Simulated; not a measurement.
Take MgTe in the zinc blende structure (space group F-43m, No. 216; a = 6.5094 Å) as the base. Axes: x, y, z lie along the cube axes.

Method: PBE, PAW, 420 eV (no SOC).

Before the change:

The valley order comes out as Γ 2.33 eV; X along ⟨100⟩ 2.88 eV; L along ⟨111⟩ 3.17 eV.

Perturbation: tensile biaxial strain of 0.42 % in the plane normal to [111], as in epitaxy on a mismatched substrate; the out-of-plane cell vector and the atoms relax.

Q: How does this affect the out-of-plane strain and valley order?

A: The out-of-plane strain is -0.33 %; the valley order (the lowest conduction-band minima on the path, energy above the VBM, named in the base's zone) goes from Γ 2.33 eV; X along ⟨100⟩ 2.88 eV; L along ⟨111⟩ 3.17 eV to Γ 2.28 eV; X along [001] 2.86 eV; L along [111] 3.09 eV; L along [1-1-1] 3.14 eV.

Spin-orbit coupling, missing from the scalar runs, can matter with Te. The levels and masses belong to the bands next to the band gap. Whether these cells are dynamically stable was not tested.
